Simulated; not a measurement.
**Which guests favour which phase of HfO2**

Cells of 16 cation and 32 anion sites of HfO2, atoms and cell relaxed at PBE from the phase named, static lattice at 0 K. Energies are per cation site over the monoclinic cell of the same make-up. Metal guests replace cations. N or F replaces O. Two guests sit on neighbouring sites. A vacancy empties an O site next to the guests. Where both kinds of O site were run, the lower is taken. These are ordered model cells; other placings weren't searched. A dash marks a start that left its phase or has no converged run in. A relaxation keeps the symmetry of its start, so cells that end above P1 had no distortion open that lowers it, and may be saddles; none was kicked.

Plane-wave PAW runs of the program, PBE at 420 eV, without spin–orbit coupling or a Hubbard term. No spin polarisation.

```tsv
cell	polar orthorhombic (meV)	antipolar orthorhombic (meV)	tetragonal (meV)
undoped	+80	+70	+160
with one Al and one F	+79	+102	–
with one Sr and one O vacancy	+33	+4	–
with two Ga and one O vacancy	–	+79	+138
with two Lu and one O vacancy	+81	+78	+103
with two Al and one O vacancy	+108	+77	+131
with one Nb and one N	+82	+74	+142
with two In and one O vacancy	+82	+85	+141
```

Undoped, the polar phase lies +80 meV from the monoclinic one. Of these cells it is lowest with one Sr and one O vacancy (+33 meV) and highest with two Al and one O vacancy (+108 meV).
